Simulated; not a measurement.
Subject: the energy of one form of Li over another. The value is E(A) − E(B), in meV per atom.

A: Li (R-3m), 3 atoms in the cell; the close-packed 9R stacking, built by hand and relaxed, k-point mesh 22×22×22 on the run's own vectors.
```
Li
1.0
   -1.47694     2.55814     0.00000
   -2.95389     0.00000     0.00000
   -1.47694     0.85271     7.25852
Li
3
Direct
  0.00000   0.00000   0.00000
  0.22224   0.22224   0.33328
  0.77776   0.77776   0.66672
```

B: Li (bcc, Im-3m), 1 atom in the cell, k-point mesh 24×24×24 on the run's own vectors.
```xyz
1
Lattice="-1.6623 1.6623 1.6623 1.6623 -1.6623 1.6623 1.6623 1.6623 -1.6623" Properties=species:S:1:pos:R:3 pbc="T T T"
Li     0.0000     0.0000     0.0000
```

All numbers come from an electronic-structure code, plane waves with PAW, the program's default PAW set, cutoff 420 eV, 500 eV for r2SCAN. The structures are at rest with PBE+D3(BJ); other levels are single points on them. Neutral cells; Fermi-Dirac smearing of at most 0.10 eV in the solids, energies taken to zero width. The lattices are those relaxed with PBE+D3(BJ), so at other levels the solids can be strained, which adds to the spread. D3(BJ) overbinds lithium metal, so both cells are clearly smaller than real lithium's. A dispersion term (D3(BJ), or D4 for r2SCAN) was computed beside these levels and is taken off wherever the name lacks it. No zero-point or thermal terms.

Task: What value does PBE+D3(BJ) give?

Result: -2 meV/atom for A less B, too close to call.

Task: How does the value move with the functional?

Result: 
```json
[
 {"Level": "r2SCAN", "value (meV/atom)": "0", "less PBE+D3(BJ)": "2"},
 {"Level": "r2SCAN+D4", "value (meV/atom)": "0", "less PBE+D3(BJ)": "2"}
]
```

The levels shown span only 2 meV/atom, too little to tell them apart.
